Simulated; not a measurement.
The reference is NaCl in the rock salt structure (space group Fm-3m, No. 225).

```
CELL_PARAMETERS angstrom
      0.00000     2.84777     2.84777
      2.84777     0.00000     2.84777
      2.84777     2.84777     0.00000
ATOMIC_POSITIONS crystal
  Na 0.00000 0.00000 0.00000
  Cl 0.50000 0.50000 0.50000
```

Cartesian axes are those of the cell as printed.

Method: PBE (PAW, no spin-orbit coupling).

Strains are applied to the cell and any free atomic positions relax; under biaxial strain the out-of-plane vector relaxes too.

One change was made to it. Results:

The energy increases by 7.9 meV/atom; the shortest interatomic distance decreases by 0.0854 Å (2.848 Å → 2.762 Å); the valence-band top at Γ (three highest levels, from the VBM) becomes 0.00, -0.03, -0.03 eV (base: 0.00, 0.00, 0.00 eV); the pressure (mean of the normal stresses, compression positive) goes from zero to 1.32 GPa.

Question: Which of these changes matches the shifts?
A. biaxial strain +0.50 %, plane normal [001], relaxed out of plane
B. biaxial strain −1.00 %, plane normal [001], relaxed out of plane
C. biaxial strain −3.00 %, plane normal [001], relaxed out of plane

Answer: C, biaxial strain −3.00 %, plane normal [001], relaxed out of plane. For comparison, the energy relative to the base in the other runs: biaxial strain +0.50 %, plane normal [001], relaxed out of plane gives +0.2 meV/atom; biaxial strain −1.00 %, plane normal [001], relaxed out of plane gives +0.8 meV/atom.

The levels and masses belong to the bands next to the band gap. Stability against distortions was not tested.
